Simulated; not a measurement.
Results of r²SCAN (PAW) for ZnSnP2 (I-42d, No. 122, 8 atoms in the cell; start mp-4175).

Numerical settings: plane-wave cutoff 560 eV, 8×8×8 k mesh, Fermi–Dirac smearing 0.01 eV, scalar-relativistic PAW data made under PBE.

Cell (relaxed at this level):

```cif
data_P8Sn4Zn4
_chemical_formula_sum 'Zn4 Sn4 P8'
_space_group_name_H-M_alt 'I-42d'
_space_group_IT_number 122
_space_group_name_Hall 'I -4 2bw'
_cell_length_a 5.65109
_cell_length_b 5.65109
_cell_length_c 11.32734
_cell_angle_alpha 90.000
_cell_angle_beta 90.000
_cell_angle_gamma 90.000
loop_
_atom_site_label
_atom_site_type_symbol
_atom_site_symmetry_multiplicity
_atom_site_Wyckoff_symbol
_atom_site_fract_x
_atom_site_fract_y
_atom_site_fract_z
_atom_site_occupancy
Zn1 Zn 4 a 0.00000 0.00000 0.00000 1
Sn1 Sn 4 b 0.00000 0.00000 0.50000 1
P1 P 8 d 0.22829 0.25000 0.12500 1
```
(The calculation used a cell of 8 atoms; values per cell refer to that cell.)

Question: What does this level give for the band gap?

Answer: 
- band gap = 1.24 eV

Spin–orbit coupling is not included.

Static lattice: no zero-point or thermal effects.

A start named mp-… is a Materials Project structure, which need not be a measured phase.

The program is a first-principles code.
